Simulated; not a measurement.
**Several settings converged on Al2Ru (Fddd, 6 atoms in the cell)**

```xyz
6
Lattice="0.0000 4.0098 4.4135 2.3642 0.0000 4.4135 2.3642 4.0098 0.0000" Properties=species:S:1:pos:R:3 pbc="T T T"
Al     1.1821     0.6340     2.2067
Al     1.1821     3.3758     2.2067
Al     2.3642     1.3709     4.4135
Al     2.3642     6.6487     4.4135
Ru     3.5464     6.0147     6.6202
Ru     2.3642     4.0098     4.4135
```

Base method: LDA (PW92), default PAW files made with PBE (plane waves).

Base settings: basis.ecutwfc = 420 eV; kpoints.mp_grid.grid = 7 7 7; hamiltonian.xc = lda; hamiltonian.pseudopotentials = {kind: paw} (the program's default PAW files); scf.occupations.method = fermi_dirac; scf.occupations.width = 0.1 eV.

**Zone-centre phonons against the cutoff**

In this ladder: phonons.method = dfpt.

The mesh stays at the base's, so the ladder's end is converged at best in this setting alone.

Frequencies are those of the unrelaxed cell, without the LO-TO term of polar crystals.

Only quantities that move along the ladder and can be compared are tabulated.

```csv
basis.ecutwfc,highest zone-centre frequency (cm⁻¹),lowest optical frequency (cm⁻¹)
210 eV,463.8,36.5
250 eV,441.3,129.2
295 eV,445.4,124.8
355 eV,449.5,125.3
420 eV,447.9,124.6
505 eV,447.9,124.6
630 eV,447.8,124.6
```

Coarsest basis.ecutwfc that holds the lowest optical frequency within 5 cm⁻¹ of the last step, with all finer ones: 250 eV; the step before is off by 88 cm⁻¹.

Coarsest basis.ecutwfc that holds the highest zone-centre frequency within 10 cm⁻¹ of the last step, with all finer ones: 250 eV; the step before is off by 16 cm⁻¹.

**Zone-centre phonons against the mesh**

In this ladder: phonons.method = dfpt.

Frequencies are those of the unrelaxed cell, without the LO-TO term of polar crystals.

Only quantities that move along the ladder and can be compared are tabulated.

| kpoints.mp_grid.grid | highest zone-centre frequency (cm⁻¹) |
|---|---|
| 3 3 3 | 445.2 |
| 4 4 4 | 447.1 |
| 5 5 5 | 447.6 |
| 6 6 6 | 447.8 |
| 9 9 9 | 448.0 |
| 11 11 11 | 448.0 |
| 13 13 13 | 448.0 |

Coarsest kpoints.mp_grid.grid that holds the highest zone-centre frequency within 2 cm⁻¹ of the last step, with all finer ones: 4 4 4; the step before is off by 2.8 cm⁻¹.

**The force threshold of a relaxation**

On Al2Ru (C2, 6 atoms in the cell): one atom moved by 0.15 angstrom.

In this ladder: relax = atoms.

The mesh stays at the base's, so the ladder's end is converged at best in this setting alone.

Only quantities that move along the ladder and can be compared are tabulated.

| relax.f_tol | largest force left (eV/Å) | relaxation steps |
|---|---|---|
| 0.2 eV/Å | 0.0091 | 4 |
| 0.1 eV/Å | 0.0090 | 4 |
| 0.05 eV/Å | 0.0090 | 4 |
| 0.03 eV/Å | 0.0090 | 4 |
| 0.02 eV/Å | 0.0090 | 4 |
| 0.01 eV/Å | 0.0090 | 4 |
| 0.005 eV/Å | 0.0001 | 7 |
| 0.002 eV/Å | 0.0001 | 6 |
| 0.001 eV/Å | 0.0001 | 7 |

Coarsest relax.f_tol that holds the largest force left within 0.005 eV/Å of the last step, with all finer ones: 0.005 eV/Å; the step before is off by 0.0089 eV/Å.

On the base run: the starting cell comes from a database of computed structures (which also holds hypothetical and non-ambient phases and stackings), without a prior relaxation at this level. Its lattice was rescaled by up to half a per cent. Spin polarisation is off. In the base run, with a pressure of about -7 GPa the cell is away from its equilibrium volume at this level.

Keys are those of the program.
